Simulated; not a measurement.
Terminations of the (111)A surface of zinc-blende CdTe (Cd plane on top), measured from the surface '2x2 with 2 H on 4 top atoms'. Atoms come from or go to: Cd: hcp Cd, F: ½ F2(g), H: ½ H2(g), Mg: hcp Mg, O: ½ O2(g), S: ⅛ S8(g), Si: silicon, Te: trigonal Te. ΔE is the energy of forming the row's surface from that one (negative: more stable at these reservoirs); the vacuum level's shift is aligned on the shared bottom. No zero-point or thermal terms. These are constructed structures in small cells; real faces may alloy, dewet or reconstruct in larger ones, and not all known structures of the face are among them. Slabs of about 16 Å with all that they carry, Fermi-Dirac smearing of 0.025 eV. Bottom of the slabs: H caps. Relaxed from the named starts with such symmetry as they have, on meshes of like density; energies extrapolated to zero smearing; no spin-orbit coupling, no U. Spin-polarised runs, if any, are marked in brackets, and their order is one that fits the cell; the others ran without spin. Where a second, spin-polarised start was run, the lower counts. A dash marks a value that is undefined for that row (no clear gap, or no work function of a gapped slab) or was not read reliably on its mesh.

Level of theory: PBE (plane waves to 420 eV, PAW).

| surface | atoms added per 1x1 | ΔE per 1x1 (eV) | slab gap (eV) | shift of the vacuum level (eV) | work function (eV) |
|---|---|---|---|---|---|
| 2x2 with 2 OH on 4 top atoms | +0.5 O | ? | 1.09 | 0.08 | – |
| 2x2 Si adatom at H3 | -0.5 H, +0.25 Si | ? | – | -1.04 | – |
| SH on every top atom | +0.5 H, +1 S | -0.37 | – | -0.05 | 5.76 |
| 2x2 Cd vacancy | -0.25 Cd, -0.5 H | -0.26 | 1.10 | -0.99 | – |
| 2x2 Mg adatom at T4 | -0.5 H, +0.25 Mg | 0.13 | ? | -1.37 | – |
| 2x2 Te adatom at T1 [spin, 0.4 μB a cell] | -0.5 H, +0.25 Te | 0.06 | – | 0.71 | 5.30 |
| 2x2 with 2 H on 4 top atoms | none | 0.00 | 1.15 | 0.00 | – |
| 2x2 Mg adatom at H3 | -0.5 H, +0.25 Mg | 0.31 | – | -1.29 | 3.73 |
| F on every top atom | +1 F, -0.5 H | -1.96 | – | 3.90 | 9.79 |
| 2x2 with 1 H on 4 top atoms [spin start, no net moment] | -0.25 H | 0.07 | – | -0.90 | 3.40 |
| Te trimer, 2x2 (1 Te–Te bonds broke) | -0.5 H, +0.75 Te | -0.39 | 0.69 | -0.12 | – |
| 2x2 with 2 F on 4 top atoms | +0.5 F, -0.5 H | -1.49 | 1.05 | 1.75 | – |

Question: Fill in the missing entries.

Answer: 
- 2x2 with 2 OH on 4 top atoms, ΔE per 1x1 (eV): -1.19
- 2x2 Si adatom at H3, ΔE per 1x1 (eV): 0.48
- 2x2 Mg adatom at T4, slab gap (eV): 0.49
